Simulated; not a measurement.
A periodic model of molten Ta24O24: The frame is taken from the liquid, at a set temperature of 2600 K (mean kinetic temperature of the stretch 2837 K), run with the CHGNet potential and a short-range wall. O atoms were pushed apart under 1.9 Å during the dynamics, to hinder bonds among them. The volume is set by the preparation, not predicted. It is a model cell: composition and starting density were chosen by hand, and all elements were melted together. Formal charges leave 72 electrons over. Levels lie close to the Fermi energy in this frame, and no moments were tried. The stretch lasted under a few ps.

```
CELL_PARAMETERS angstrom
      8.56726     0.00000     0.00000
      0.00000     8.56726     0.00000
      0.00000     0.00000     8.56726
ATOMIC_POSITIONS crystal
  Ta 0.35424 0.77210 0.33623
  Ta 0.50418 0.80697 0.99668
  Ta 0.03408 0.85621 0.15702
  Ta 0.71137 0.28918 0.26565
  Ta 0.62826 0.20247 0.86785
  Ta 0.76292 0.59627 0.26590
  Ta 0.79946 0.03627 0.07907
  Ta 0.05731 0.28100 0.16174
  Ta 0.91930 0.74707 0.51155
  Ta 0.06814 0.04324 0.80173
  Ta 0.40420 0.48381 0.47732
  Ta 0.29160 0.48119 0.06054
  Ta 0.69503 0.47664 0.57751
  Ta 0.72349 0.89569 0.37135
  Ta 0.31902 0.13729 0.37385
  Ta 0.11547 0.53399 0.31887
  Ta 0.26940 0.03370 0.99578
  Ta 0.95936 0.21456 0.50724
  Ta 0.82988 0.74918 0.89309
  Ta 0.60745 0.76258 0.67559
  Ta 0.23172 0.34137 0.76847
  Ta 0.20183 0.71207 0.73457
  Ta 0.88577 0.37822 0.92248
  Ta 0.37598 0.05139 0.65247
  O  0.34722 0.55701 0.83457
  O  0.12711 0.74593 0.52843
  O  0.63275 0.02734 0.71898
  O  0.92693 0.52483 0.51479
  O  0.46525 0.31644 0.67982
  O  0.56075 0.55185 0.34256
  O  0.55389 0.07076 0.00191
  O  0.37819 0.70818 0.59254
  O  0.29996 0.74587 0.08977
  O  0.17831 0.47367 0.57000
  O  0.68261 0.81840 0.12823
  O  0.62937 0.64027 0.93437
  O  0.87794 0.56801 0.01973
  O  0.47892 0.97837 0.28511
  O  0.16373 0.94962 0.31212
  O  0.00481 0.29059 0.72581
  O  0.84270 0.11995 0.82203
  O  0.89842 0.99557 0.53664
  O  0.70804 0.25093 0.50873
  O  0.29525 0.23005 0.07546
  O  0.07075 0.81155 0.92944
  O  0.70767 0.45826 0.78909
  O  0.65267 0.37305 0.02068
  O  0.47790 0.27627 0.27066
```

All values below come from PBE, scalar-relativistic without spin-orbit coupling (plane waves to 420 eV, PAW). Sampling: one k-point at (1/4, 1/4, 1/4); Fermi-Dirac width 0.1 eV; no spin polarisation. One k-point is coarse where levels lie close to the Fermi energy, as here: forces can move by some tenths of an eV/Å on a denser mesh.

Problem. What static pressure (without the ions' kinetic part) does the frame have on this sampling and cutoff?

Solution. 12.81 GPa

Problem. Give the forces on the atoms.

Solution. 
```json
[
 {"atom": "Ta1", "Fx": "-0.19", "Fy": "1.33", "Fz": "1.38"},
 {"atom": "Ta2", "Fx": "-0.44", "Fy": "-0.25", "Fz": "0.07"},
 {"atom": "Ta3", "Fx": "0.62", "Fy": "-1.13", "Fz": "0.79"},
 {"atom": "Ta4", "Fx": "-0.06", "Fy": "-1.30", "Fz": "-1.21"},
 {"atom": "Ta5", "Fx": "-0.97", "Fy": "3.54", "Fz": "-7.55"},
 {"atom": "Ta6", "Fx": "2.94", "Fy": "1.22", "Fz": "-3.37"},
 {"atom": "Ta7", "Fx": "1.14", "Fy": "0.57", "Fz": "-0.88"},
 {"atom": "Ta8", "Fx": "0.42", "Fy": "-2.54", "Fz": "1.33"},
 {"atom": "Ta9", "Fx": "-3.52", "Fy": "0.89", "Fz": "4.04"},
 {"atom": "Ta10", "Fx": "-3.12", "Fy": "0.42", "Fz": "-2.15"},
 {"atom": "Ta11", "Fx": "-2.77", "Fy": "-2.24", "Fz": "0.56"},
 {"atom": "Ta12", "Fx": "0.41", "Fy": "-0.95", "Fz": "0.56"},
 {"atom": "Ta13", "Fx": "1.47", "Fy": "-1.11", "Fz": "-1.84"},
 {"atom": "Ta14", "Fx": "-2.89", "Fy": "4.77", "Fz": "-1.60"},
 {"atom": "Ta15", "Fx": "-1.24", "Fy": "-0.71", "Fz": "-3.22"},
 {"atom": "Ta16", "Fx": "0.22", "Fy": "-0.56", "Fz": "2.47"},
 {"atom": "Ta17", "Fx": "1.45", "Fy": "-1.74", "Fz": "-0.06"},
 {"atom": "Ta18", "Fx": "-0.11", "Fy": "-1.36", "Fz": "-0.95"},
 {"atom": "Ta19", "Fx": "2.51", "Fy": "1.53", "Fz": "-0.66"},
 {"atom": "Ta20", "Fx": "-2.53", "Fy": "3.46", "Fz": "-0.57"},
 {"atom": "Ta21", "Fx": "0.55", "Fy": "0.14", "Fz": "-0.57"},
 {"atom": "Ta22", "Fx": "-1.18", "Fy": "0.85", "Fz": "2.62"},
 {"atom": "Ta23", "Fx": "1.45", "Fy": "-2.24", "Fz": "0.04"},
 {"atom": "Ta24", "Fx": "1.71", "Fy": "0.62", "Fz": "3.39"},
 {"atom": "O25", "Fx": "-1.19", "Fy": "-0.19", "Fz": "1.01"},
 {"atom": "O26", "Fx": "4.24", "Fy": "0.95", "Fz": "-1.80"},
 {"atom": "O27", "Fx": "-3.55", "Fy": "-2.04", "Fz": "-2.72"},
 {"atom": "O28", "Fx": "-1.86", "Fy": "-2.69", "Fz": "-1.23"},
 {"atom": "O29", "Fx": "-0.69", "Fy": "-0.68", "Fz": "0.51"},
 {"atom": "O30", "Fx": "0.26", "Fy": "1.23", "Fz": "-0.75"},
 {"atom": "O31", "Fx": "-2.44", "Fy": "-5.01", "Fz": "4.63"},
 {"atom": "O32", "Fx": "2.42", "Fy": "0.20", "Fz": "-1.70"},
 {"atom": "O33", "Fx": "0.05", "Fy": "0.69", "Fz": "-0.15"},
 {"atom": "O34", "Fx": "1.79", "Fy": "-0.85", "Fz": "1.33"},
 {"atom": "O35", "Fx": "1.91", "Fy": "0.49", "Fz": "2.71"},
 {"atom": "O36", "Fx": "-2.50", "Fy": "1.01", "Fz": "-1.19"},
 {"atom": "O37", "Fx": "0.20", "Fy": "2.90", "Fz": "2.56"},
 {"atom": "O38", "Fx": "-0.44", "Fy": "-1.15", "Fz": "0.18"},
 {"atom": "O39", "Fx": "2.14", "Fy": "0.59", "Fz": "0.50"},
 {"atom": "O40", "Fx": "0.75", "Fy": "0.79", "Fz": "-0.65"},
 {"atom": "O41", "Fx": "-1.00", "Fy": "0.26", "Fz": "3.58"},
 {"atom": "O42", "Fx": "0.17", "Fy": "0.29", "Fz": "-1.57"},
 {"atom": "O43", "Fx": "1.87", "Fy": "-0.16", "Fz": "-1.25"},
 {"atom": "O44", "Fx": "-0.52", "Fy": "3.49", "Fz": "0.17"},
 {"atom": "O45", "Fx": "0.72", "Fy": "-0.63", "Fz": "-1.89"},
 {"atom": "O46", "Fx": "1.78", "Fy": "-2.17", "Fz": "-0.96"},
 {"atom": "O47", "Fx": "-0.10", "Fy": "-1.08", "Fz": "3.62"},
 {"atom": "O48", "Fx": "0.13", "Fy": "0.56", "Fz": "2.42"}
]
```
(forces in eV/Å)
